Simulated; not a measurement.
Starting geometry of a relaxation of a model of amorphous In9Ga9Zn9O39Y2, as a machine-learned potential (CHGNet) left it. It is a model cell: composition and starting density were chosen by hand, and all elements were melted together.

```
CELL_PARAMETERS angstrom
      9.54174     0.00000     0.00000
      0.00000     9.54174     0.00000
      0.00000     0.00000     9.54174
ATOMIC_POSITIONS crystal
  In 0.58736 0.84023 0.46596
  In 0.87188 0.52736 0.12911
  In 0.49089 0.29984 0.09001
  In 0.76118 0.36811 0.83110
  In 0.05620 0.27562 0.67947
  In 0.24676 0.98048 0.57818
  In 0.60418 0.07383 0.81304
  In 0.25290 0.34136 0.37892
  In 0.57780 0.18111 0.46232
  Ga 0.87246 0.35511 0.43167
  Ga 0.85439 0.91262 0.60798
  Ga 0.44343 0.53702 0.91426
  Ga 0.23990 0.95768 0.94535
  Ga 0.90153 0.84813 0.19230
  Ga 0.94890 0.00322 0.90798
  Ga 0.74728 0.71841 0.88452
  Ga 0.47855 0.54464 0.31275
  Ga 0.12878 0.28688 0.02221
  Zn 0.66886 0.55440 0.59891
  Zn 0.27876 0.62171 0.53909
  Zn 0.95076 0.67617 0.44046
  Zn 0.21906 0.75932 0.23939
  Zn 0.81292 0.20268 0.14665
  Zn 0.40318 0.34874 0.67316
  Zn 0.43654 0.79800 0.76554
  Zn 0.00764 0.06400 0.39096
  Zn 0.32933 0.05269 0.25904
  O  0.87930 0.56772 0.90409
  O  0.86786 0.85262 0.79522
  O  0.31337 0.65651 0.84147
  O  0.77352 0.20741 0.35824
  O  0.27776 0.57383 0.33014
  O  0.55598 0.71980 0.29275
  O  0.04791 0.26122 0.43921
  O  0.09509 0.39551 0.86188
  O  0.38895 0.80715 0.56557
  O  0.76432 0.74212 0.09069
  O  0.86150 0.40212 0.62679
  O  0.87951 0.01344 0.09651
  O  0.47414 0.53110 0.10373
  O  0.52639 0.00844 0.32117
  O  0.67241 0.00135 0.59931
  O  0.61976 0.56631 0.81202
  O  0.76663 0.72906 0.56204
  O  0.83781 0.52338 0.35051
  O  0.98725 0.33443 0.14512
  O  0.87864 0.90536 0.38541
  O  0.48825 0.52109 0.52345
  O  0.56705 0.10046 0.03114
  O  0.59358 0.84828 0.88434
  O  0.08887 0.70237 0.58860
  O  0.02452 0.03837 0.62272
  O  0.22355 0.41798 0.59840
  O  0.11799 0.11489 0.92702
  O  0.08681 0.84166 0.93717
  O  0.26825 0.23637 0.16545
  O  0.71674 0.36005 0.05037
  O  0.18449 0.94910 0.36098
  O  0.48743 0.34088 0.31435
  O  0.02222 0.69900 0.21872
  O  0.82904 0.14964 0.83239
  O  0.59206 0.26364 0.68397
  O  0.35381 0.99400 0.78888
  O  0.34984 0.16987 0.51007
  O  0.39880 0.35008 0.88717
  O  0.32976 0.89149 0.10820
  Y  0.08334 0.63866 0.80912
  Y  0.56613 0.88065 0.12138
```

These are PBE, scalar-relativistic without spin-orbit coupling (plane waves to 420 eV, PAW) values and carry that method's errors. Sampling: the zone centre alone; Fermi-Dirac width 0.02 eV; no spin polarisation. The cell may change its volume and shape.

Bonds are counted up to In-In 3.12 Å, In-Ga 2.90 Å, In-Zn 2.90 Å, In-O 2.64 Å, In-Y 3.43 Å, Ga-Ga 2.68 Å, Ga-Zn 2.68 Å, Ga-O 2.22 Å, Ga-Y 3.21 Å, Zn-Zn 2.68 Å, Zn-O 2.48 Å, Zn-Y 3.21 Å, O-O 1.58 Å, O-Y 2.82 Å, Y-Y 3.74 Å. Two cations that share two anions don't count as bonded, nor two that share one unless they lie closer than In-In 3.04 Å, In-Ga 2.82 Å, In-Zn 2.82 Å, In-Y 3.34 Å, Ga-Ga 2.61 Å, Ga-Zn 2.61 Å, Ga-Y 3.12 Å, Zn-Zn 2.61 Å, Zn-Y 3.12 Å, Y-Y 3.64 Å.

Q: What does the relaxation do?

A: The energy falls by 7 meV/atom in 14 steps, and the largest force component goes from 0.29 to 0.018 eV/Å. The run converged. The volume changes by +1.2 %, to 879.2 Å³ (the energy change holds a step of up to some meV/atom where a fresh plane-wave basis is taken at the new cell). Stress components of up to 0.0 GPa stay. Mean coordination at one set of cut-offs (metal atoms count anions alone where O, N, F or Cl are present): In 5.67 to 5.67, Ga 4.44 to 4.44, Zn 4.33 to 4.11, O 3.62 to 3.56, Y 5.50 to 5.50.

Q: Which 6 atoms move most, and how (Å, apart from the cell's own change and a common shift)?

A: 
| atom | dx | dy | dz |
|---|---|---|---|
| Zn24 | -0.02 | -0.41 | 0.09 |
| O29 | -0.25 | 0.24 | 0.03 |
| Zn19 | -0.26 | 0.21 | 0.06 |
| In7 | 0.33 | -0.03 | -0.03 |
| O38 | 0.30 | -0.08 | 0.09 |
| O39 | 0.22 | 0.07 | 0.08 |
